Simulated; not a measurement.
Start from TiC in the rock salt structure (space group Fm-3m, No. 225; relaxed with 0.1 eV smearing).

```
CELL_PARAMETERS angstrom
      0.00000     2.16654     2.16654
      2.16654     0.00000     2.16654
      2.16654     2.16654     0.00000
ATOMIC_POSITIONS crystal
  Ti 0.00000 0.00000 0.00000
  C  0.50000 0.50000 0.50000
```

Cartesian axes are those of the cell as printed.

Computed with DFT with PBE, PAW potentials and a 420 eV plane-wave cutoff, no SOC.

For the base:

| Item | Value |
|---|---|
| Shortest interatomic distance | 2.167 Å |

Perturbation: uniaxial strain ε_zz = +1.50 %, all other strain components held at zero; the atoms relax in the strained cell.

Task: What happens to the stress?

Result: The stress (xx, yy, zz, yz, xz, xy; compression positive) comes out as (-1.8, -1.8, -7.0, 0.0, 0.0, 0.0) GPa.

Task: What happens to the shortest interatomic distance?

Result: The shortest interatomic distance remains 2.167 Å.

Task: Predict the new energy relative to the base.

Result: The energy increases by 3.4 meV/atom.

Whether these cells are dynamically stable was not tested. The final runs are not spin-polarised.
